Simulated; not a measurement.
Structures of equal composition on the (0001) surface of 4H silicon carbide (Si plane on top): 2x2 C adatom at H3; 2x2 C adatom at T1; 2x2 C adatom at T4. The slabs share one bottom face, and each structure is named by its start. These are constructed structures in small cells; real faces may alloy, dewet or reconstruct in larger ones, and not all known structures of the face are among them. Slabs of about 10 Å, Fermi-Dirac smearing of 0.025 eV. Bottom of the slabs: H caps. Relaxed from the named starts with such symmetry as they have, on meshes of like density; energies extrapolated to zero smearing; spin only where a row says so; no spin-orbit coupling, no U. Brackets mark spin-polarised runs, whose order is one that fits the cell. Where a second, spin-polarised start was run, the lower counts.

All values below come from HSE06, at the PBE geometry (plane waves to 420 eV, PAW).

Problem. Order them by energy per 1x1 cell (lowest first) at the level HSE06, at the PBE geometry.

Solution. 2x2 C adatom at H3 (0.000 eV, gap 1.28 eV on the mesh), 2x2 C adatom at T4 (0.018 eV, gap 1.63 eV on the mesh), 2x2 C adatom at T1 (1.167 eV, gap 0.56 eV on the mesh)
